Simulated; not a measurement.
Cell of MoSe2 on TaS2 (TaS2 trigonal-prismatic (1H); MoSe2 trigonal-prismatic (1H); facing Se atop S, which symmetry holds and which is mostly a maximum against sliding; layers strained to one cell), atoms relaxed in a fixed cell:

```xyz
6
Lattice="3.3128 0.0000 0.0000 -1.6564 2.8690 0.0000 0.0000 0.0000 27.5800" Properties=species:S:1:pos:R:3 pbc="T T T"
S      1.6564     0.9563     8.8281
Ta     0.0000     1.9127    10.3986
S      1.6564     0.9563    11.9588
Se     1.6564     0.9563    15.4218
Mo     0.0000     1.9127    17.0838
Se     1.6564     0.9563    18.7489
```

Computed with PBE+D3(BJ) (plane waves to 420 eV, PAW). Spin–orbit coupling is left out; the runs are not spin-polarised. Its k-point mesh 15×15×1, Fermi–Dirac width 0.05 eV. A dipole correction is on.

Problem. Give the plane-averaged electrostatic potential energy of an electron along the normal (the smooth PAW potential), about its mean over the cell, from 5 Å under the lowest atom to 5 Å over the highest.

Solution. 
```
z (Å)   V (eV)
------  ------
3.878     4.98
4.166     4.98
4.309     4.98
4.597     4.98
4.740     4.98
5.028     4.98
5.171     4.98
5.459     4.98
5.602     4.98
5.889     4.98
6.177     4.97
6.320     4.96
6.608     4.94
6.751     4.92
7.039     4.82
7.182     4.73
7.470     4.35
7.613     3.98
7.901     2.46
8.044     0.91
8.331    -3.74
8.619    -6.81
8.762    -7.48
9.050    -7.97
9.193    -7.80
9.481    -7.00
9.624    -7.42
9.912   -11.31
10.055  -13.87
10.342  -17.17
10.630  -15.64
10.773  -13.37
11.061   -8.67
11.204   -7.44
11.492   -7.67
11.635   -8.04
11.923   -7.88
12.066   -7.45
12.354   -5.32
12.497   -3.26
12.784    1.18
13.072    3.23
13.215    3.68
13.503    4.02
13.646    4.02
13.934    3.70
14.077    3.36
14.365    2.00
14.508    0.58
14.796   -3.07
15.083   -4.85
15.226   -5.24
15.514   -5.66
15.657   -5.82
15.945   -6.15
16.088   -6.28
16.376   -7.87
16.519  -10.24
16.807  -15.52
16.950  -17.17
17.238  -17.01
17.525  -12.66
17.668   -9.84
17.956   -6.50
18.099   -6.21
18.387   -5.95
18.530   -5.79
18.818   -5.47
18.961   -5.21
19.249   -4.10
19.536   -1.12
19.679    0.78
19.967    2.87
20.110    3.37
20.398    3.90
20.541    4.03
20.829    4.18
20.972    4.21
21.260    4.25
21.403    4.26
21.691    4.28
21.978    4.28
22.121    4.28
22.409    4.28
22.552    4.28
22.840    4.29
22.983    4.29
23.271    4.29
23.414    4.29
23.702    4.29
```
